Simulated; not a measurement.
Adsorption energy and surface dipole of Cl on the 1x1 (01-12) surface of corundum (cut with top plane 2 O), one in a 1x1 cell, started at the site 'hollow O', worked from the runs' numbers; total energies count from the potentials' own zero.

Host crystal: corundum, with a band gap (PBE, scalar-relativistic without spin-orbit coupling).

Computed with PBE (plane waves to 420 eV, PAW).

Model: 31-atom slab, 9.1 Å thick at the start under the adsorbate (thin: gaps and levels are the slab's own), 4x4x1 mesh, Fermi-Dirac 0.01 eV, dipole correction, 14 atoms held, the rest relaxed; no symmetry held; spin-polarised, ending with about 1.0 μB a cell; orders that need a larger cell were not tried, no spin-orbit, no U, no dispersion correction. At the end it is bonded to Al. In PBE it is, or lies within 0.03 eV of, the lowest of the starts that converged.

```json
[
 {"quantity": "slab with the adsorbate", "value": "-17783.158 eV"},
 {"quantity": "clean slab, same cell and mesh", "value": "-16703.774 eV"},
 {"quantity": "reference, ½ Cl2(g)", "value": "-1079.444 eV"},
 {"quantity": "area of the cell", "value": "24.92 Å²"},
 {"quantity": "change of the step from the bottom to the top vacuum level", "value": "1.154 eV"}
]
```

### Question
What is the adsorption energy against this reference?

### Answer
E(slab + adsorbate) − E(slab) − E(reference) = 0.06 eV, so in this state the adsorbate is less stable than in the reference, at a coverage of 4.01 a nm².

### Question
What dipole does adsorption add to the slab along the outward normal (Helmholtz relation, ε₀ = 0.005526 e/(V·Å))?

### Answer
p = −ε₀·A·ΔV = -0.159 e·Å = -0.76 D; its negative end points to the vacuum, which raises the vacuum level.
